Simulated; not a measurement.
A structure of MoSe2 on MoSe2 on MoSe2 (MoSe2 trigonal-prismatic (1H); facing atoms over hollows or bridges) off equilibrium:

```
CELL_PARAMETERS angstrom
      3.28228     0.00000     0.00000
     -1.64114     2.84254     0.00000
      0.00000     0.00000    34.22000
ATOMIC_POSITIONS crystal
  Se 0.66667 0.33333 0.26300
  Mo 0.33333 0.66667 0.31181
  Se 0.66667 0.33333 0.36061
  Se 0.00000 0.00000 0.45120
  Mo 0.33333 0.66667 0.50000
  Se 0.00000 0.00000 0.54880
  Se 0.66667 0.33333 0.63939
  Mo 0.33333 0.66667 0.68819
  Se 0.66667 0.33333 0.73700
```

Calculation: PBE+D3(BJ) (plane waves to 420 eV, PAW). No spin–orbit coupling; the runs are not spin-polarised. Its k-point mesh 12×12×1, Fermi–Dirac width 0.01 eV. A dipole correction is on.

What forces act on the atoms (eV/Å, in the order given)?


| atom | Fx | Fy | Fz |
|---|---|---|---|
| Se1 | 0.000 | 0.000 | -0.079 |
| Mo2 | 0.000 | 0.000 | 0.054 |
| Se3 | 0.000 | 0.000 | 0.031 |
| Se4 | 0.000 | 0.000 | -0.025 |
| Mo5 | 0.000 | 0.000 | 0.000 |
| Se6 | 0.000 | 0.000 | 0.025 |
| Se7 | 0.000 | 0.000 | -0.031 |
| Mo8 | 0.000 | 0.000 | -0.054 |
| Se9 | 0.000 | 0.000 | 0.079 |
